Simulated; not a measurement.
## A computed series for CsSnBr3: response to strain

The reference is CsSnBr3 in the cubic perovskite structure (space group Pm-3m, No. 221; a = 5.896 Å). Axes: x, y, z lie along the cube axes.

Strains are applied to the cell and any free atomic positions relax; under biaxial strain the out-of-plane vector relaxes too; under stress the whole cell relaxes.

Levels (PAW, earlier PAW set): PBE (420 eV, no spin-orbit coupling); PBEsol (420 eV, spin-orbit coupling left out).

The base cell above is that of PBE; each level relaxes its own structures.

Notes on the quantities. energy relative to the base: free energy F.

```csv
case,"energy relative to the base, PBE","energy relative to the base, PBEsol"
"biaxial strain −3.18 %, plane normal [110], relaxed out of plane",+9.1 meV/atom,(withheld)
"biaxial strain +1.87 %, plane normal [110], relaxed out of plane",+2.7 meV/atom,+2.8 meV/atom
isotropic strain −4.54 %,+54 meV/atom,+58 meV/atom
uniaxial strain ε_xx = −1.06 %,+0.6 meV/atom,(withheld)
uniaxial strain ε_xx = +3.76 %,+6.7 meV/atom,+7.7 meV/atom
tensor shear ε_xz = +1.52 %,+0.6 meV/atom,+0.5 meV/atom
"uniaxial stress, 2 GPa compression along x",+9.3 meV/atom,(withheld)
tensor shear ε_yz = +3.89 %,+4.0 meV/atom,(withheld)
```

What belongs in the blanks?


- biaxial strain −3.18 %, plane normal [110], relaxed out of plane, energy relative to the base, PBEsol: +9.4 meV/atom
- uniaxial strain ε_xx = −1.06 %, energy relative to the base, PBEsol: +0.7 meV/atom
- uniaxial stress, 2 GPa compression along x, energy relative to the base, PBEsol: +7.5 meV/atom
- tensor shear ε_yz = +3.89 %, energy relative to the base, PBEsol: +3.6 meV/atom

The two levels differ by at most about 4.1 meV/atom. They disagree on the order of uniaxial stress, 2 GPa compression along x and biaxial strain −3.18 %, plane normal [110], relaxed out of plane and of 1 more pair.

The mesh was chosen for an insulator and is coarse for the gapless case. Stability under load was not tested beyond the relaxation. All final runs are without spin polarisation. Many cubic perovskites are stable only at high temperature; tilts and polar distortions were not tested.
